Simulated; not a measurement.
Terminations of the (111)B surface of zinc-blende InP (P plane on top), measured from the surface '2x2 with 3 H on 4 top atoms'. Atoms come from or go to: H: ½ H2(g), In: tetragonal indium, N: ½ N2(g), O: ½ O2(g), P: black phosphorus, S: ⅛ S8(g). ΔE is the energy of forming the row's surface from that one (negative: more stable at these reservoirs); the vacuum level's shift is aligned on the shared bottom. No zero-point or thermal terms. These are constructed structures in small cells; real faces may alloy, dewet or reconstruct in larger ones, and not all known structures of the face are among them. Slabs of about 14 Å, Fermi-Dirac smearing of 0.025 eV. Bottom of the slabs: H caps. Relaxed from the named starts with such symmetry as they have, on meshes of like density; energies extrapolated to zero smearing; spin only where a row says so; no spin-orbit coupling, no U. Brackets mark spin-polarised runs, whose order is one that fits the cell. Where a second, spin-polarised start was run, the lower counts. A dash marks a value that is undefined for that row (no clear gap, or no work function of a gapped slab) or was not read reliably on its mesh.

Level of theory: PBE (plane waves to 420 eV, PAW).

```tsv
surface	atoms added per 1x1	ΔE per 1x1 (eV)	slab gap (eV)	shift of the vacuum level (eV)	work function (eV)
2x2 In adatom at T4 (3 In–P bonds formed)	-0.75 H, +0.25 In	0.60	0.25	0.04	–
2x2 P adatom at T1 [spin start, no net moment]	-0.75 H, +0.25 P	?	–	0.59	–
P trimer, 2x2	-0.75 H, +0.75 P	0.24	0.89	0.88	–
OH on every top atom [spin start, no net moment]	+0.25 H, +1 O	?	–	-0.69	2.79
NH2 on every top atom [spin start, no net moment]	+1.25 H, +1 N	-0.19	–	-1.28	2.17
2x2 In adatom at H3	-0.75 H, +0.25 In	0.54	–	0.03	–
relaxed from the ideal P-terminated 1x1 (like top atoms buckled by 0.6 Å) [spin, 3.0 μB a cell]	-0.75 H	0.94	–	0.71	–
2x2 with 1 H on 4 top atoms [spin, 2.0 μB a cell]	-0.5 H	?	–	0.74	5.32
SH on every top atom [spin start, no net moment]	+0.25 H, +1 S	?	–	-0.33	3.16
2x2 P adatom at H3 (3 P–P bonds formed)	-0.75 H, +0.25 P	0.71	0.36	0.77	–
2x2 O adatom at H3 (2 O–P, 1 P–P bonds formed; 2 In–P bonds broke) [spin start, no net moment]	-0.75 H, +0.25 O	0.48	–	1.04	5.25
2x2 In adatom at T1 [spin, 1.6 μB a cell]	-0.75 H, +0.25 In	0.85	–	0.01	4.64
```

**Question.** What belongs in the gaps?

**Answer.** 
- 2x2 P adatom at T1 [spin start, no net moment], ΔE per 1x1 (eV): 1.05
- OH on every top atom [spin start, no net moment], ΔE per 1x1 (eV): -1.85
- 2x2 with 1 H on 4 top atoms [spin, 2.0 μB a cell], ΔE per 1x1 (eV): 0.67
- SH on every top atom [spin start, no net moment], ΔE per 1x1 (eV): 0.00
